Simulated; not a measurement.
Data:

End structure of Si on the 1x1 (111) surface of fcc Ag, one in a 2x2 cell, started at the site 'hollow Ag-Ag-Ag over Ag at depth 4.7 Å':

```xyz
17
Lattice="5.8668 0.0000 0.0000 -2.9334 5.0808 0.0000 0.0000 0.0000 26.5000" Properties=species:S:1:pos:R:3 pbc="T T T"
Ag     0.0000     1.6936     9.6916
Ag    -1.4667     4.2340     9.6916
Ag     2.9334     1.6936     9.6916
Ag     1.4667     4.2340     9.6916
Ag     1.4667     0.8468    12.0709
Ag     0.0000     3.3872    12.0709
Ag     4.4001     0.8468    12.0709
Ag     2.9334     3.3872    12.0709
Ag    -0.0100    -0.0058    14.4499
Ag    -1.4667     2.5404    14.4081
Ag     2.9434    -0.0058    14.4499
Ag     1.4667     2.5519    14.4499
Ag    -0.0457     1.7200    16.8041
Ag    -1.4667     4.1811    16.8041
Ag     2.9791     1.7200    16.8041
Ag     1.4667     4.2340    16.9702
Si     1.4667     0.8468    18.5321
```

Set-up: 17 atoms, 7.1 Å thick at the start under the adsorbate (thin: gaps and levels are the slab's own); mesh 6x6x1; 0.1 eV smearing; dipole correction on; 8 atoms held, the rest relaxed; symmetry of the start imposed; spin-polarised, no spin-orbit, no U, no dispersion correction. The starting moment vanished. At the end it is bonded to 3 Ag. In PBE it is, or lies within 0.03 eV of, the lowest of the starts that converged.

A negative adsorption energy means that the adsorbate is more stable on the surface than in its reference.

Question: What is the computed adsorption energy against bulk silicon, per Si atom (PBE)?

Answer: 1.38 eV

Question: Give the change of the work function at the level PBE.

Answer: 0.34 eV

Question: What change of the step from the bottom to the top vacuum level, against the clean slab does PBE give?

Answer: 0.29 eV

Question: Predict the work function of the top face from PBE.

Answer: 4.79 eV
